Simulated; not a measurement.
Input for (AlN)4/(GaN)4 wurtzite (10-10) superlattice on SiC:

Input:
```yaml
crystal:
  lattice:
    - [3.091934498, 0.0, 0.0]
    - [0.0, 5.074227736, 0.0]
    - [0.0, 0.0, 22.263862329]
  atoms:
    - { symbol: Al, position: [0.0, -0.002909357, -0.000400937] }
    - { symbol: N, position: [0.0, 0.372850592, 0.000400391] }
    - { symbol: Al, position: [0.5, 0.496600423, 0.040587461] }
    - { symbol: N, position: [0.5, 0.874073276, 0.040425783] }
    - { symbol: Al, position: [0.5, -0.004482887, 0.121374497] }
    - { symbol: N, position: [0.5, 0.374159433, 0.121390632] }
    - { symbol: Al, position: [0.0, 0.495480684, 0.16240578] }
    - { symbol: N, position: [0.0, 0.874172485, 0.162429135] }
    - { symbol: Al, position: [0.0, -0.004519316, 0.243319995] }
    - { symbol: N, position: [0.0, 0.374172485, 0.24329664] }
    - { symbol: Al, position: [0.5, 0.495517113, 0.284351278] }
    - { symbol: N, position: [0.5, 0.874159433, 0.284335143] }
    - { symbol: Al, position: [0.5, -0.003399577, 0.365138314] }
    - { symbol: N, position: [0.5, 0.374073276, 0.365299992] }
    - { symbol: Al, position: [0.0, 0.497090643, 0.406126712] }
    - { symbol: N, position: [0.0, 0.872850592, 0.405325384] }
    - { symbol: Ga, position: [0.0, -0.000420875, 0.488849033] }
    - { symbol: N, position: [0.0, 0.383073412, 0.486965704] }
    - { symbol: Ga, position: [0.5, 0.49946701, 0.532351921] }
    - { symbol: N, position: [0.5, 0.881654134, 0.533736638] }
    - { symbol: Ga, position: [0.5, 0.000432312, 0.617048602] }
    - { symbol: N, position: [0.5, 0.381694344, 0.615786391] }
    - { symbol: Ga, position: [0.0, 0.500471483, 0.660554457] }
    - { symbol: N, position: [0.0, 0.881683531, 0.661805028] }
    - { symbol: Ga, position: [0.0, 0.000471483, 0.745171318] }
    - { symbol: N, position: [0.0, 0.381683531, 0.743920747] }
    - { symbol: Ga, position: [0.5, 0.500432312, 0.788677173] }
    - { symbol: N, position: [0.5, 0.881694344, 0.789939384] }
    - { symbol: Ga, position: [0.5, -0.00053299, 0.873373854] }
    - { symbol: N, position: [0.5, 0.381654134, 0.871989137] }
    - { symbol: Ga, position: [0.0, 0.499579125, 0.916876742] }
    - { symbol: N, position: [0.0, 0.883073412, 0.918760071] }
basis:
  ecutwfc: 500
  ecutrho_ratio: 4
  xc_grid: 4
kpoints:
  mp_grid: { grid: [8, 5, 1] }
hamiltonian:
  xc: r2scan
  dispersion: none
  pseudopotentials: { kind: paw }
scf:
  n_extra_bands: 17
  occupations: { method: fermi_dirac, width: 0.01 }
  convergence: { dr2_threshold: 0.000000001 }
output:
  eigenstates:
    kpoints:
      - [0, 0, 0]
      - [0, 0, 0.5]
      - [0.5, 0.5, 0]
      - [0.5, 0, 0]
      - [0, 0.5, 0]
    e_range: [-4, 6]
    localisation: true
  eigenvalues: true
```

The numbers are results of r2SCAN (plane waves to 500 eV, PAW), not measurements. No spin–orbit coupling. Its k-point mesh 8×5×1, Fermi–Dirac width 0.01 eV.

Task: What does the end of the output print (band table and long remarks left out, numbers rounded to eight decimals)?

Result: 
```
SCF converged after 11 iterations
Free energy (F): -40838.543426 eV
Harris-Foulkes:  -40838.543426 eV  (|F-HF|=2.91e-11)
Internal energy: -40838.543426 eV  (E = F + TS)
E sigma→0 (E₀):  -40838.543426 eV
Fermi energy:    10.071347 eV
--- Per-component energies (eV) ---
  E_band       = -95.306492
  E_kinetic    = 3260.014408
  E_local      = -48434.096486  (includes V_loc(G=0)·N_el)
  E_nonlocal   = 4245.345883
  E_hartree    = 23314.200425
  E_xc         = -1764.765706
  E_vxc        = -2102.089995  (∫ρ·V_xc dr)
  E_paw        = -21917.991667  (= ΣΔE_a)
  E_vpaw       = -3806.794862  (= ΣTr[D̂ρ^β])
  E_aug_tail   = -0.000064  (compensation charges beyond the density's cutoff)
  E_vtau       = 113.913588  (kinetic-family band-sum trace: ∫τ·v_τ [+ j·A + Jᵃ·Aᵃ] dr)
  E_ewald      = 464.928237
  E_core_change = -6.178457  (= ΣΔE_core)
  E_smearing   = 0.000000  (= −TS)
  E_closure    = 0.000000  (closes the sum)
  Σ components = -40838.543426   (vs F -40838.543426, Δ=0.00e0)
```

Cost: roughly 2.9 core-minutes.
